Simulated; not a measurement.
For SrSnO3 (Pm-3m, No. 221, 5 atoms in the cell; start mp-546973; a measured phase of this formula has another space group), LDA (PAW) gives:

```
Item                                  Result
------------------------------  ------------
equilibrium lattice constant a       4.017 Å
bulk modulus B0                      172 GPa
cohesive energy                 5.99 eV/atom
band gap                             1.72 eV
```

Q: What does r²SCAN (plane waves, PAW) give for the same quantities?

A: 
- lattice constant a: 4.059 Å (increases by 1.0 %)
- bulk modulus: 167 GPa (drops by 2.9 %)
- cohesive energy: 5.17 eV/atom (decreases by 0.82 eV/atom)
- band gap: 2.23 eV (grows by 0.51 eV)

Changes are worked out from the printed values.

Unless a cell is named, each level is at its own relaxed cell (LDA 12.97, r²SCAN 13.38 Å³/atom).

Levels without +SOC leave out spin–orbit coupling, which shifts energies and cells of such heavy elements.

Levels without +SOC have no spin–orbit coupling; where heavier elements are present it shifts gaps, mostly down, and can invert bands. Density-functional gaps are differences of (generalised) Kohn–Sham levels.

Caveats: the bulk modulus is −V dP/dV from two relaxed cells at ±2 % in volume (LDA, r²SCAN); the relaxation could not lower the start's symmetry, so the cell can be a saddle point above a distorted one (LDA, r²SCAN). The program's density-functional and Hartree–Fock values are scalar-relativistic unless marked +SOC, with PAW data made under PBE.

A start named mp-… is a Materials Project structure, which need not be a measured phase.
